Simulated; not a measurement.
The parent structure is BaHCl (space group P4/nmm, No. 129; a = 4.4002 Å, c = 7.2372 Å).

Levels (PAW): r2SCAN (500 eV, no spin-orbit coupling); HSE06 (420 eV, no SOC).

Its gap is 3.79 eV with r2SCAN and 4.52 eV with HSE06.

Now apply this change: a hydrostatic pressure of 50 GPa.

With r2SCAN the gap becomes 1.25 eV.

Q: If the HSE06 correction stayed the same, what would the HSE06 gap be, and what does the HSE06 run give?

A: A rigid correction of +0.73 eV gives 1.98 eV. The HSE06 run gives 1.87 eV, so the correction itself changes by -0.11 eV.

Single points use the geometry relaxed with r2SCAN. HSE06 gaps are upper bounds (no full band path). Load acts through the strain it causes; cell and atoms are relaxed under it. No phonon test of stability was made. No other phases were tried under pressure.
